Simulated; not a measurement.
A thermal frame of free sheet of monolayer 1H MoSe2, cell Mo20Se40, with vacuum along z, from MD with PBE, large-core Se at 1500 K. Computed with PBE, large-core Se (plane waves, PAW).

```
Property                                           Value
-----------------  -------------------------------------
plane-wave cutoff                                 420 eV
k-points                                          Γ only
Fermi-Dirac width                               0.129 eV
spin               not polarised; no spin-orbit coupling
```

A check of the k-sampling: on the last frame of the same run a denser mesh moved the PBE, large-core Se forces by 0.025 eV/Å rms and the free energy by 6 meV/atom.

```xyz
60
Lattice="13.2796 0.0000 0.0000 -8.2997 14.3756 0.0000 0.0000 0.0000 16.3378" Properties=species:S:1:pos:R:3:forces:R:3 pbc="T T T"
Se    2.6174    0.1823   10.4710  -1.531   1.894   1.186
Se    2.6522    0.4546    7.4691  -3.646  -1.821  -2.562
Mo    0.6871    1.4970    8.9114   1.667  -2.214  -0.297
Se    0.7518    3.2198   10.7052   0.678   0.420  -0.786
Se    0.8298    3.0940    7.0080  -0.453   1.377   0.982
Mo   -0.7697    4.2728    8.9790  -1.001  -3.121  -2.617
Se   -1.0881    5.8648   10.6678   0.487   2.815   0.632
Se   -0.9692    6.1501    7.2902   0.841  -0.765  -0.077
Mo   -2.6178    7.0693    8.8487  -0.480  -2.295   1.325
Se   -2.6402    8.9946   10.3533  -0.964   0.494   0.867
Se   -2.6435    8.7412    7.0895  -0.092   1.811  -0.046
Mo   -4.4484    9.9060    8.6508   1.950  -0.823   2.963
Se   -4.4502   11.7168   10.7136   1.706  -0.376  -1.223
Se   -4.3229   11.7791    7.1038   0.430   1.048   0.418
Mo   -5.8867   12.6587    8.9598  -0.188   0.264  -1.890
Se    5.8040    0.4648   10.4277  -0.605  -0.916   1.370
Se    5.7172    0.4230    7.2098  -0.203  -0.969  -0.209
Mo    4.0828    1.5108    8.8947   3.500  -2.663   1.379
Se    3.9888    3.2666   10.4516  -0.960   1.548   2.111
Se    4.2742    3.1869    7.2409  -2.929   0.853  -2.949
Mo    2.3246    4.2251    8.7935   0.408  -0.280   0.752
Se    2.4186    6.0978   10.7555   0.303  -0.148  -1.815
Se    2.2560    6.2265    7.1432   0.303  -1.149   0.987
Mo    0.7310    6.9841    9.0918  -0.928   0.818  -0.252
Se    0.5666    9.1295   10.9186   0.436  -1.179  -2.447
Se    0.6081    8.7095    7.2133   0.811   0.772   0.862
Mo   -0.9138    9.8363    8.8332   0.061   0.530  -0.077
Se   -0.8118   11.9994   10.2948  -0.810  -1.177   1.403
Se   -0.7275   11.6155    7.0316  -1.700   0.949   0.932
Mo   -2.7056   12.8109    8.9540   0.010  -0.427  -2.370
Se    9.2625    0.3674   10.3852  -1.245  -0.577   0.732
Se    9.2048    0.2407    7.0140  -0.673   0.891   0.447
Mo    7.4241    1.2433    8.7730   1.089  -0.003  -0.216
Se    7.0037    3.1524   10.4447   2.695  -0.270   0.732
Se    7.5698    3.1717    7.1706  -1.831  -0.347  -0.549
Mo    5.5653    4.2676    8.8448   2.472  -0.417   0.400
Se    5.8144    6.0656   10.5903  -1.546   0.371  -0.334
Se    5.6238    5.8353    6.9973   0.330   2.309   0.228
Mo    4.0615    6.9873    8.7499  -0.647   0.603   1.036
Se    3.9906    8.9998   10.4546   0.531  -1.420   0.530
Se    3.9030    8.9823    6.9839   0.290  -0.673   1.156
Mo    2.3333    9.7994    8.8929  -1.471   0.495  -1.253
Se    2.4487   11.5770   10.6402  -0.271   1.655  -1.629
Se    2.1537   11.7434    7.0352   1.836  -1.463  -0.874
Mo    0.8495   12.7909    8.7062  -0.315   0.124   1.377
Se   12.5749    0.1376   10.5376  -1.293   0.064  -1.473
Se   12.4542    0.3460    7.0123  -0.068  -0.648   1.286
Mo   10.8131    1.2378    8.7736   1.242  -0.806   0.491
Se   10.9528    3.0907   10.6103  -1.368  -0.217  -0.804
Se   10.7444    3.0960    7.2483   0.600   1.490  -0.189
Mo    9.0108    3.9252    8.9134   1.111   1.798   2.239
Se    8.9935    6.0902   10.5669  -0.192  -0.675  -0.897
Se    9.0029    5.8345    7.3247   0.003   0.984  -0.397
Mo    7.2187    6.9826    8.8061   1.191  -0.954  -0.834
Se    7.2448    8.8174   10.4578  -0.151   1.222  -0.687
Se    7.3427    8.8845    7.0681  -1.507  -0.613  -0.360
Mo    5.5235    9.8262    8.7311   1.954   1.016   0.123
Se    5.8706   11.9560   10.8321  -1.420  -1.162  -1.927
Se    5.7800   11.7888    7.0693  -0.677  -0.031   0.698
Mo    3.8684   12.5004    8.5973   2.227   1.985   2.395
```

- free energy on this k-sampling (the code's own zero, frozen cores included) = -202277.6 eV
- rms force component = 1.302 eV/Å
- largest force = 4.81 eV/Å on atom 2
- Kohn-Sham gap at the supercell's Γ point = 0.72 eV
